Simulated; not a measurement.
A structure of (Te,Se) alloy cell Se5Te (trigonal selenium type start) off equilibrium:

```xyz
12
Lattice="-4.3502 0.0000 -5.0583 4.3502 0.0000 -5.0583 0.0000 -7.5348 0.0000" Properties=species:S:1:pos:R:3 pbc="T T T"
Se    -1.0584    -3.7674    -3.3722
Se    -1.0584    -3.7674    -8.4306
Te     1.1167     0.0000    -3.3722
Se     1.1167     0.0000    -8.4306
Se     1.6168    -2.8003    -6.7445
Se    -2.7335    -2.8003    -6.7445
Se    -0.5584    -6.5677    -1.6861
Te    -0.5584    -6.5677    -6.7445
Se    -0.5584    -0.9671    -5.0583
Se     3.7919    -0.9671    -5.0583
Se     1.6168    -4.7345    -5.0583
Se    -2.7335    -4.7345    -5.0583
```

Level of theory: PBE+D3(BJ) (plane waves to 420 eV, PAW). No spin–orbit coupling. Its k-point mesh 3×3×3, Fermi–Dirac width 0.01 eV.

Question: What forces act on the atoms (eV/Å, in the order given), and what is the pressure?

Answer: 
```
atom      Fx      Fy      Fz
----  ------  ------  ------
Se1   -1.042  -0.132   0.123
Se2   -0.983   0.184  -0.001
Te3    0.596   0.032   0.062
Se4   -0.337  -0.371  -0.652
Se5    0.600  -0.866  -0.107
Se6    0.405  -0.901  -0.121
Se7   -0.244  -0.341   0.655
Te8    0.016   0.686   0.077
Se9   -0.288  -0.595  -0.137
Se10   0.504   0.559  -0.118
Se11   0.326   0.832   0.039
Se12   0.448   0.912   0.179
```

Pressure: -2.65 GPa.
